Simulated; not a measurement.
Cell and atoms of amorphous Si₃₀N₄₄Zr₃:

```
CELL_PARAMETERS angstrom
      9.54970     0.01705    -0.03381
      0.01705     9.66829    -0.01068
     -0.03381    -0.01068     9.43958
ATOMIC_POSITIONS crystal
  Si 0.01548 0.44985 0.95089
  Si 0.35835 0.20377 0.25569
  Si 0.48288 0.48058 0.80923
  Si 0.48085 0.39853 0.40270
  Si 0.93568 0.94960 0.11544
  Si 0.71696 0.40090 0.02003
  Si 0.16940 0.90032 0.25611
  Si 0.84434 0.94642 0.38650
  Si 0.37355 0.74481 0.01439
  Si 0.09082 0.41228 0.26655
  Si 0.60909 0.70557 0.79591
  Si 0.53701 0.97582 0.68683
  Si 0.45561 0.02117 0.01272
  Si 0.98445 0.01898 0.67175
  Si 0.48959 0.47576 0.11253
  Si 0.31705 0.61428 0.31633
  Si 0.73109 0.95366 0.90352
  Si 0.18148 0.94776 0.93009
  Si 0.05624 0.61163 0.69901
  Si 0.61094 0.18923 0.45615
  Si 0.76338 0.18253 0.71237
  Si 0.26719 0.84329 0.69492
  Si 0.78214 0.77266 0.55948
  Si 0.97818 0.32731 0.54686
  Si 0.79174 0.49115 0.72235
  Si 0.77519 0.39099 0.28918
  Si 0.68507 0.12781 0.17635
  Si 0.15232 0.18701 0.04390
  Si 0.26672 0.52156 0.56207
  Si 0.05038 0.68155 0.05144
  N  0.62368 0.12618 0.62360
  N  0.65646 0.35857 0.41904
  N  0.83828 0.44278 0.89815
  N  0.74192 0.79368 0.37309
  N  0.71666 0.08113 0.35348
  N  0.28540 0.03254 0.27070
  N  0.91185 0.77570 0.09990
  N  0.03657 0.51158 0.12301
  N  0.32171 0.84636 0.87023
  N  0.18319 0.80897 0.08273
  N  0.46703 0.64169 0.88863
  N  0.54410 0.38687 0.95816
  N  0.35483 0.41381 0.70026
  N  0.38303 0.94572 0.59914
  N  0.11833 0.93783 0.75313
  N  0.10844 0.30542 0.91412
  N  0.99494 0.96356 0.28868
  N  0.89462 0.91541 0.55677
  N  0.18038 0.26629 0.20320
  N  0.29405 0.10017 0.95762
  N  0.72038 0.77834 0.91441
  N  0.68117 0.52045 0.16480
  N  0.93979 0.37296 0.36923
  N  0.56689 0.02415 0.86517
  N  0.82527 0.33127 0.64624
  N  0.27376 0.78491 0.35060
  N  0.42947 0.37127 0.23383
  N  0.42963 0.21578 0.43506
  N  0.20586 0.68437 0.63102
  N  0.06591 0.60804 0.88127
  N  0.50787 0.12739 0.15291
  N  0.05022 0.04183 0.02053
  N  0.77426 0.27860 0.14163
  N  0.62572 0.54099 0.71630
  N  0.37616 0.60931 0.14014
  N  0.09638 0.43823 0.63508
  N  0.87877 0.63228 0.64225
  N  0.63189 0.82102 0.65470
  N  0.84857 0.05721 0.79980
  N  0.42783 0.56011 0.45978
  N  0.48695 0.86116 0.10505
  N  0.76202 0.99490 0.08276
  N  0.18912 0.50699 0.38033
  N  0.05031 0.17032 0.59816
  Zr 0.69390 0.74714 0.14265
  Zr 0.21651 0.25067 0.73643
  Zr 0.43425 0.92091 0.36366
```

Methods: PBE, scalar-relativistic without spin-orbit coupling; r2SCAN, scalar-relativistic without spin-orbit coupling; HSE06, scalar-relativistic without spin-orbit coupling. Neutral PBE cell, which sets geometry, pressure and energy: sampling: a 2×2×2 Γ-centred mesh; Fermi-Dirac width 0.02 eV; no spin polarisation. Exact exchange is cut at the faces of this 9 Å cell, which leaves hybrid gaps a finite-size error.

The cell was made by melting and quenching with the CHGNet potential and then relaxed with DFT. N atoms were pushed apart under 1.9 Å during the dynamics, to hinder bonds among them. The hot cell started wider than the set density and was brought back towards it in steps. It is the lowest in DFT energy of 2 quenches. It is a model cell: composition and starting density were chosen by hand, and all elements were melted together. No dispersion term was used. Its density started from a set value of 3.30 and ended at 3.30 g/cm³. The simulated quench (nominally 450 K/ps over its main leg) is rapid and tends to freeze in more defects than a deposited or slowly cooled glass has. Values belong to this one cell and scatter from quench to quench. The volume was held where the preparation left it and the shape relaxed.

Give the pressure and the spacing of the highest filled and lowest empty levels.


Pressure on a 2×2×2 Γ-centred mesh: 3.77 GPa
Largest force and stress component on that mesh (the relaxation ran on the zone centre alone): 0.23 eV/Å and 4.0 GPa
Gap between localised states on a 2×2×2 Γ-centred mesh (PBE): 1.61 eV
Gap between localised states at the zone centre (PBE): 1.61 eV
Gap between localised states at the zone centre (r2SCAN): 1.98 eV
Gap between localised states at the zone centre (HSE06): 2.83 eV
Distance between the nearest levels spread over more than a fifth of the atoms or a third of the atoms of their main element (six at least) (PBE, zone centre): 2.60 eV

At PBE and the zone centre, how localised are the states just below and above the Fermi level (participation number: the atoms over which a state spreads)?

The highest filled state is spread over 6.9 atoms' worth, largest on N57, with weights by element (charge in smoothed Voronoi cells) N 0.89, Si 0.10, Zr 0.01. The lowest empty state is spread over 5.4 atoms' worth, largest on Si21, with weights by element (charge in smoothed Voronoi cells) Si 0.55, N 0.42, Zr 0.03.

At PBE the levels at both edges of the gap are localised (band-tail or defect states), and the nearest spread-out levels lie 2.6 eV apart at the zone centre.

Bonds are counted up to Si-Si 2.60 Å, Si-N 2.14 Å, Si-Zr 2.93 Å, N-N 1.70 Å, N-Zr 2.71 Å, Zr-Zr 3.41 Å. Two cations that share two anions don't count as bonded, nor two that share one unless they lie closer than Si-Si 2.38 Å, Si-Zr 2.85 Å, Zr-Zr 3.32 Å.

Added carriers, by PBE, scalar-relativistic without spin-orbit coupling on the zone centre alone. Charged cells keep the cell fixed and stand in a uniform background, with no image correction, at a width of 0.01 eV; where the count is odd the moment is locked at 1 μB, unless the neutral cell bore moments. Each starts from the undistorted neutral geometry alone. PBE's self-interaction favours spread-out carriers, so it can miss traps that a hybrid finds.

What happens at PBE when the cell takes an extra electron and the atoms relax?

Relaxation lowers the charged cell by 0.99 eV. The largest moves are Si21 0.38 Å, Si6 0.09 Å, N33 0.09 Å, Si14 0.07 Å. The level that holds the added charge spreads over 5.6 atoms' worth, most on Si21 (weight 0.39): a localised (trapped) carrier, which neighbours of that atom can share. No bond crosses its cut-off with a change of over 0.15 Å (metal-metal contacts aside). Made neutral again at that geometry, the cell lies +0.63 eV from the neutral start (a closed shell was imposed there, with levels 0.13 eV apart, so this is an upper bound).

What happens at PBE when the cell takes a hole and the atoms relax?

Relaxation lowers the charged cell by 0.23 eV. The largest moves are N37 0.15 Å, N47 0.13 Å, Zr75 0.13 Å, N51 0.11 Å. The level that was emptied spreads over 4.4 atoms' worth, most on N37 (weight 0.39): a localised (trapped) carrier, which neighbours of that atom can share. No bond crosses its cut-off with a change of over 0.15 Å (metal-metal contacts aside). Made neutral again at that geometry, the cell lies +0.63 eV from the neutral start (a closed shell was imposed there, with levels 0.48 eV apart, so this is an upper bound).
